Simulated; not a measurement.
Consider VN in the rock salt structure (space group Fm-3m, No. 225; relaxed with 0.1 eV smearing).

```yaml
crystal:
  lattice:
    - [0.00000, 2.05910, 2.05910]
    - [2.05910, 0.00000, 2.05910]
    - [2.05910, 2.05910, 0.00000]
  atoms:
    - { symbol: N, position: [0.00000, 0.00000, 0.00000] }
    - { symbol: V, position: [0.50000, 0.50000, 0.50000] }
```

Cartesian axes are those of the cell as printed.

Computed with DFT with PBE, PAW potentials and a 420 eV plane-wave cutoff, scalar-relativistic without spin-orbit coupling, earlier PAW set.

Base values:

- Volume per atom = 8.73 Å³

The change: uniaxial stress, 8 GPa tension along z, with the cell and atoms free to relax against it.

Task: Estimate the effect on the volume per atom and energy relative to the base.

Result: The volume per atom grows by 0.08 Å³ to 8.81 Å³; the energy rises by 3.7 meV/atom.

Load acts through the strain it causes; cell and atoms are relaxed under it. Stability under load was not tested beyond the relaxation. Seeded moments were not kept for the base. The final runs are not spin-polarised.
